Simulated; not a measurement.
Input and output of a self-consistent single point for GaPPt5 (P4/mmm, 7 atoms in the cell) (unnamed code)

Computed with PBEsol, PAW files made with PBE (plane waves; the unnamed code).

The input file:

Unnamed-code input:
```yaml
crystal:
  lattice:
    - [3.848680, 0.000000, 0.000000]
    - [0.000000, 3.848680, 0.000000]
    - [0.000000, 0.000000, 6.763431]
  atoms:
    - { symbol: Ga, position: [0.500000, 0.500000, 0.000000] }
    - { symbol: P, position: [0.000000, 0.000000, 0.500000] }
    - { symbol: Pt, position: [0.000000, 0.500000, 0.289920] }
    - { symbol: Pt, position: [0.000000, 0.500000, 0.710080] }
    - { symbol: Pt, position: [0.500000, 0.000000, 0.289920] }
    - { symbol: Pt, position: [0.500000, 0.000000, 0.710080] }
    - { symbol: Pt, position: [0.000000, 0.000000, 0.000000] }
basis:
  ecutwfc: 420.0
kpoints:
  mp_grid: { grid: [7, 7, 4] }
hamiltonian:
  xc: pbesol
  pseudopotentials: { paw: { folder: ./paw }, kind: paw }
scf:
  occupations: { method: gaussian, width: 0.1 }
output:
  forces: true
  eigenvalues: true
  stress: true
```

Log, with long lists cut:

```
WARN dft: RAYON_NUM_THREADS=1 ignored (pool sized by the plan → 1); use --threads N
Pseudopotentials: kind: paw
Pseudopotential: Ga, paw, valence charge 13
Pseudopotential: P, paw, valence charge 5
Pseudopotential: Pt, paw, valence charge 18
Crystal: 7 atoms, lattice volume = 100.182 Å³
Basis set: ecut = 420 eV, 1991 PW (Γ), exchange–correlation on 54×54×96 points (8 copies of the dense FFT grid, shifted against one another)
Bands: 65, of which v1, the nominal top of the filled ones, is band 54 counted from 1 (53 counted from 0)
Symmetry: 16 space group operations
Space group: P4/mmm (ITA 123), of the structure as read, at distance tolerance 4.6e-5 Å
k-points: 30 of 196
PAW frozen core: Ga, regenerated for the run's functional, and the local potential with it
PAW frozen core: P, regenerated for the run's functional, and the local potential with it
PAW frozen core: Pt, regenerated for the run's functional, and the local potential with it
Initial density: superposition of atomic densities (chi_scale 0.1, normalization cell, long waves kept (reshape's long-wave potential 0.12 eV rms))
Initial wavefunctions: pseudopotential atomic-orbital guess
Eigensolver: davidson
Functional: x = pbesol(κ = 0.804, μ = 0.12345679012345678), c = pbesol(β = 0.046)
SCF iter   1: F=—  HF=-66417.403900 eV  |F-HF|=—  |Δ(HF+E_count)|=         —  Δρ=1.08e-1  dr2=1.64e1  ethr=3.10e-3  ⟨swp⟩=6.1  Hψ=7195  notcnv=0  defer=15
all-band conjugate gradients solve this SCF's bands
preconditioner: auto → Kerker (q_TF=auto, 2.763 Å⁻¹)
SCF iter   2: F=—  HF=-66414.674370 eV  |F-HF|=—  |Δ(HF+E_count)|=    2.73e0  Δρ=5.46e-2  dr2=5.22e0  ethr=3.10e-3  ⟨swp⟩=2.0  Hψ=3081  notcnv=0  defer=128
SCF iter   3: F=—  HF=-66413.601139 eV  |F-HF|=—  |Δ(HF+E_count)|=    1.07e0  Δρ=1.25e-2  dr2=5.10e-1  ethr=3.10e-3  ⟨swp⟩=2.0  Hψ=3044  notcnv=0  defer=128
SCF iter   4: F=—  HF=-66413.510791 eV  |F-HF|=—  |Δ(HF+E_count)|=   9.03e-2  Δρ=6.42e-3  dr2=1.43e-1  ethr=4.73e-4  ⟨swp⟩=2.1  Hψ=3484  notcnv=0  defer=126
SCF iter   5: F=—  HF=-66413.475817 eV  |F-HF|=—  |Δ(HF+E_count)|=   3.50e-2  Δρ=2.58e-3  dr2=1.77e-2  ethr=1.32e-4  ⟨swp⟩=2.0  Hψ=2591  notcnv=0  defer=126
SCF iter   6: F=—  HF=-66413.473072 eV  |F-HF|=—  |Δ(HF+E_count)|=   2.75e-3  Δρ=5.86e-4  dr2=9.84e-4  ethr=1.64e-5  ⟨swp⟩=2.0  Hψ=2460  notcnv=0  defer=126
SCF iter   7: F=—  HF=-66413.472969 eV  |F-HF|=—  |Δ(HF+E_count)|=   1.02e-4  Δρ=2.45e-4  dr2=1.07e-4  ethr=9.11e-7  ⟨swp⟩=2.2  Hψ=2384  notcnv=0  defer=126
SCF iter   8: F=—  HF=-66413.472956 eV  |F-HF|=—  |Δ(HF+E_count)|=   1.30e-5  Δρ=7.31e-5  dr2=1.03e-5  ethr=9.93e-8  ⟨swp⟩=2.0  Hψ=2528  notcnv=0  defer=126
SCF iter   9: F=—  HF=-66413.472991 eV  |F-HF|=—  |Δ(HF+E_count)|=   3.50e-5  Δρ=2.86e-5  dr2=1.22e-6  ethr=9.58e-9  ⟨swp⟩=2.0  Hψ=2778  notcnv=0  defer=126
SCF iter  10: F=-66413.472991 eV  HF=-66413.472991 eV  |F-HF|=3.97e-9  |Δ(HF+E_count)|=   8.05e-8  Δρ=6.84e-6  dr2=5.79e-8  ethr=9.26e-11  ⟨swp⟩=10.5  Hψ=9415  notcnv=0
SCF 1 converged in 10 iterations: F = -66413.472991 eV  dr2 = 5.79e-8
SCF converged after 10 iterations
Free energy (F): -66413.472991 eV
Harris-Foulkes:  -66413.472991 eV  (|F-HF|=3.97e-9)
Internal energy: -66413.467105 eV  (E = F + TS)
E sigma→0 (E₀):  -66413.470048 eV
Entropy (-TS):   -0.005886 eV (-0.841 meV/atom)
Fermi energy:    21.724140 eV
--- Per-component energies (eV) ---
  E_band       = -681.667798
  E_kinetic    = 3188.446920
  E_local      = -9115.697327  (includes V_loc(G=0)·N_el)
  E_nonlocal   = 977.311684
  E_hartree    = 3887.790836
  E_xc         = -1299.060515
  E_vxc        = -1483.742681  (∫ρ·V_xc dr)
  E_paw        = -49230.041281  (= ΣΔE_a)
  E_vpaw       = -2023.568892  (= ΣTr[D̂ρ^β])
  E_aug_tail   = 0.005465  (compensation charges beyond the density's cutoff)
  E_ewald      = -14824.567118
  E_core_change = 2.344231  (= ΣΔE_core)
  E_smearing   = -0.005886  (= −TS)
  E_closure    = 0.000000  (closes the sum)
  Σ components = -66413.472991   (vs F -66413.472991, Δ=0.00e0)
--- Forces (eV/Å), atoms counted from 1 ---
  atom   1  Ga     0.00000000     0.00000000     0.00000000
  atom   2  P     -0.00000000     0.00000000     0.00000000
  atom   3  Pt     0.00000000     0.00000000     0.05465169
  atom   4  Pt     0.00000000     0.00000000    -0.05465169
  atom   5  Pt     0.00000000     0.00000000     0.05465169
  atom   6  Pt     0.00000000     0.00000000    -0.05465169
  atom   7  Pt    -0.00000000     0.00000000     0.00000000
  max |Σ_I F_I| component: 6.94e-18 eV/Å
--- Stress (GPa, compression-positive) ---
       10.451541       0.000000       0.000000
        0.000000      10.451541       0.000000
        0.000000       0.000000      10.109686
  P = ⅓ Tr σ = 10.3376 GPa (103.376 kbar)
  The stress holds the Pulay correction. Without it, at fixed plane waves, as pw.x and ABINIT print it: P = 10.2605 GPa
--- Band table (eV; the first three rows and the last of 30) ---
  k-point 0: bands = ["-77.5137", "-77.5093", "-77.4837", "-77.4797", "-77.0748", "-31.8872", "-31.8872", "-31.8646", "-31.8646", "-31.7248", "-31.6611", "-31.6582", "-31.5590", "-31.4578", "-31.4578", "-31.4489", "-31.4489", "-31.2327", "-31.1995", [...]
  k-point 1: bands = ["-77.5135", "-77.5095", "-77.4837", "-77.4797", "-77.0748", "-31.8840", "-31.8840", "-31.8679", "-31.8679", "-31.7438", "-31.6573", "-31.6376", "-31.5599", "-31.4574", "-31.4574", "-31.4493", "-31.4493", "-31.2372", "-31.1994", [...]
  k-point 2: bands = ["-77.5133", "-77.5097", "-77.4837", "-77.4797", "-77.0748", "-31.8761", "-31.8761", "-31.8759", "-31.8759", "-31.7568", "-31.6565", "-31.6200", "-31.5607", "-31.4570", "-31.4570", "-31.4497", "-31.4497", "-31.2419", "-31.1993", [...]
  k-point 29: bands = ["-77.4992", "-77.4977", "-77.4952", "-77.4937", "-77.0750", "-32.0225", "-31.9807", "-31.6924", "-31.6874", "-31.6766", "-31.6667", "-31.6576", "-31.6501", "-31.6184", "-31.6151", "-31.3548", "-31.3476", "-31.2443", [...]
```

The run converged in 10 iterations.

The starting cell comes from a database of computed structures (which also holds hypothetical and non-ambient phases and stackings), without a prior relaxation at this level. Its lattice was rescaled by a random factor within 2.5 % of one. Spin-orbit coupling is off. Spin polarisation is off. With a pressure of about 10 GPa the cell is away from its equilibrium volume at this level. The unnamed code's pressure includes its estimate of the finite-basis (Pulay) stress.
